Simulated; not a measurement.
**InAgTe2 under a change: tensor shear ε_xy = +2.18 %**

Consider InAgTe$_{2}$ in the chalcopyrite structure (space group I-42d, No. 122; a = 6.5688 Å, c = 13.0031 Å). Axes: x, y, z lie along a, b, c of the conventional cell.

One thing is altered: a pure shear with ε_xy = ε_yx = 0.0218, atoms relaxed at fixed cell.

Computed with PBE (plane waves to 420 eV, PAW, no SOC). Settings: 7×7×7 k-points, 0.05 eV Fermi–Dirac smearing.

```json
[
 {"quantity": "volume per atom", "base": "35.07 Å³", "changed": "35.05 Å³", "shift": "-0.02 Å³"},
 {"quantity": "space group", "base": "I-42d (No. 122)", "changed": "Fdd2 (No. 43)", "shift": "–"},
 {"quantity": "shortest interatomic distance", "base": "2.814 Å", "changed": "2.807 Å", "shift": "-0.007 Å"},
 {"quantity": "energy relative to the base (free energy F)", "base": "0 meV/atom", "changed": "+3.9 meV/atom", "shift": "+3.9 meV/atom"},
 {"quantity": "pressure (mean of the normal stresses, compression positive)", "base": "-0.01 GPa", "changed": "-0.01 GPa", "shift": "0.00 GPa"},
 {"quantity": "band gap (uncertain: the Fermi level lies in a band; the base alone)", "base": "0.05 eV", "changed": "0.10 eV", "shift": "+0.05 eV"},
 {"quantity": "largest internal atomic displacement", "base": "–", "changed": "0.039 Å", "shift": "–"},
 {"quantity": "stress (xx, yy, zz, yz, xz, xy; compression positive)", "base": "–", "changed": "(0.00, 0.00, -0.01, 0.00, 0.00, -0.83) GPa", "shift": "–"}
]
```

Spin-orbit coupling, missing from the scalar runs, can matter with Te. The cells carry an imposed strain or load. Stability against distortions was not tested. A zero or small gap of InAgTe2 can be the functional's error rather than a property of the material.

The program is a first-principles code.
